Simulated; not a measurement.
System: SnS (F-43m, No. 216, 2 atoms in the cell; start mp-10013; a measured phase of this formula has another space group). Method: PBEsol (plane waves, PAW).

Run with plane-wave cutoff 520 eV, 16×16×16 k mesh, Fermi–Dirac smearing 0.04 eV (set by the program), scalar-relativistic PAW data made under PBE.

Cell (relaxed at this level):

```yaml
crystal:
  lattice:
    - [0.00000, 3.20901, 3.20901]
    - [3.20901, 0.00000, 3.20901]
    - [3.20901, 3.20901, 0.00000]
  atoms:
    - { symbol: Sn, position: [0.00000, 0.00000, 0.00000] }
    - { symbol: S, position: [0.75000, 0.75000, 0.75000] }
```

Task: What does this level give for the Young modulus and Poisson ratio?

Result: 
- Young modulus: -25.3 GPa
- Poisson ratio: 0.616

Note: this cell is mechanically unstable at this level (C11 = 33.3 GPa lies below C12 = 37.8 GPa, and C44 = -16.9 GPa is negative). The relaxation kept the start's symmetry and so could not leave it for a distorted one. Both results are formal Voigt–Reuss–Hill averages of these constants, not moduli that a real sample could show.

Spin–orbit coupling is not included.

Computed values are for the static lattice.

Computing time: around 12 core-minutes (rough).

A start named mp-… is a Materials Project structure, which need not be a measured phase.
